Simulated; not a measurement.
**PBE against r2SCAN: ZnS, 5 layers**

The reference is ZnS in the zinc blende structure (space group F-43m, No. 216; a = 5.443 Å). Axes: x, y, z lie along the cube axes.

(Cell as relaxed with PBE.)

Levels (PAW): PBE (420 eV, no spin-orbit coupling); r2SCAN (500 eV, scalar-relativistic without spin-orbit coupling).

Each level relaxes its own structure.

```tsv
base	PBE	r2SCAN
volume per atom	20.16 Å³	19.56 Å³
lattice parameter a	10.287 bohr	10.184 bohr
band gap	2.02 eV	2.70 eV
```

Now apply this change: a free-standing slab of 5 layers (10 atoms, 2 a layer) is cut normal to [110], with 15 Å of vacuum and the in-plane cell held at bulk.

| quantity | PBE | r2SCAN |
|---|---|---|
| band gap | 2.34 eV | [?] |
| excess energy per area of both faces (slab less bulk energy over the cell's area: twice a surface energy) | 0.84 J/m² | [?] |
| valence-band top at Γ (three highest levels, from the VBM) | 0.00, -0.19, -0.22 eV | [?] |
| shift of the gap caused by the change | +0.32 eV | [?] |

Problem. Given the PBE results, estimate those of r2SCAN.

Solution. 
- band gap, r2SCAN: 2.94 eV
- excess energy per area of both faces (slab less bulk energy over the cell's area: twice a surface energy), r2SCAN: 1.11 J/m²
- valence-band top at Γ (three highest levels, from the VBM), r2SCAN: 0.00, -0.19, -0.23 eV
- shift of the gap caused by the change, r2SCAN: +0.24 eV

PBE's band gap lies 0.60 eV below r2SCAN's; PBE's excess energy per area of both faces lies 0.27 J/m² below r2SCAN's; PBE's shift of the gap caused by the change lies 0.088 eV above r2SCAN's. Neither level is exact; r2SCAN is the comparison here, not a measurement.

Slab and bulk use different k-meshes, which limits the precision of the excess energy. No phonon test of stability was made.
